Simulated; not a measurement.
ZnSe under load (space group I-4m2), r2SCAN with spin-orbit coupling, rigid bands. Condition of this run: biaxial stress in (001) of -3.2 GPa (compression positive) (the target of the relaxation). Band gap 1.50 eV, N_c = 1.14e18 cm⁻³ and N_v = 7.12e18 cm⁻³ at 300 K, conductivity masses along z (a = (0.00, 2.95, 2.65) Å; b = (2.95, 0.00, 2.65) Å; c = (2.95, 2.95, 0.00) Å) of 0.127 mₑ (electrons) and 0.253 mₑ (holes). Take k_BT = 0.02585 eV.

Task: A film of it is 3 nm thick, with its normal along the direction named. Estimate the confinement energies in an infinite well.

Result: ħ²π²/(2m t²) = 0.376 eV·nm²/(m/mₑ × t²) gives 329 meV for electrons and 165 meV for holes, so the gap would widen to about 1.99 eV. Finite barriers and nonparabolic bands lower this, and with several valleys or bands the heaviest mass along the normal sets the lowest level, not this average.

Task: What thermal injection velocity √(2k_BT/πm) limits a ballistic channel along the direction named?

Result: 1.51e7 cm/s for electrons and 1.07e7 cm/s for holes, a ratio of √(m_h/m_e) = 1.41, for dilute carriers.

Task: Find the intrinsic carrier density and the intrinsic Fermi level.

Result: n_i = √(N_c N_v) exp(−E_g/2k_BT) = 2.85e18 × exp(−29.01) = 7.2e5 cm⁻³. The level lies (k_BT/2) ln(N_v/N_c) = 24 meV from mid-gap (positive towards the conduction band). Each 0.1 eV added to the gap lowers n_i by a factor of 6.9.

Rigid bands with the computed gap; masses take one relaxation time for all states. Geometry: cell and atoms relaxed with PBEsol.
